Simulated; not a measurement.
An input (PBE, PAW, cutoff 420 eV, no spin-orbit coupling):

Input:
```yaml
crystal:
  lattice:
    - [8.3141575454, 0, 0]
    - [4.1570787727, 7.2002716454, 0]
    - [4.1570787727, -2.4000905485, 3.2700610703]
  atoms:
    - { symbol: Cs, position: [0, 0, 0] }
    - { symbol: Pb, position: [0, 0.5, 0.5] }
    - { symbol: Cl, position: [0.5, 0, 0] }
    - { symbol: Cl, position: [0, 0.5, 0] }
    - { symbol: Cl, position: [0.5, 0.5, 0] }
basis: { ecutwfc: 420, ecutrho_ratio: 4, xc_grid: 2, fft_grid_basis: typed }
kpoints: { mp_grid: { grid: [6, 6, 6] } }
hamiltonian:
  xc: pbe
  dispersion: none
  pseudopotentials: { kind: paw }
scf: { occupations: { method: fermi_dirac, width: 0.05 } }
relax: { f_tol: 0.005, max_steps: 50, cell: { stress_tol: 0.01, fix: [a, b, gamma] } }
output: { forces: true, stress: true }
checkpoint: { write: state.ck, write_every: 1000 }
```

### Question
Which symmetry and how many k-points will the program report, and about how many plane waves at Γ?

### Answer
Space group R-3m (ITA 166) with 12 operations, k-points 32 of 216, and 3821 plane waves at Γ.

### Question
And the final pressure?

### Answer
-0.40 GPa (compression positive).

The cells carry an imposed strain or load. No phonon test of stability was made. The cell was made from CsPbCl3 in the cubic perovskite structure (space group Pm-3m, No. 221) by this change: biaxial strain +2.50 %, plane normal [111], relaxed out of plane. Many cubic perovskites are stable only at high temperature; tilts and polar distortions were not tested. This is not the structure that CsPbCl3 has at room temperature and ambient pressure.
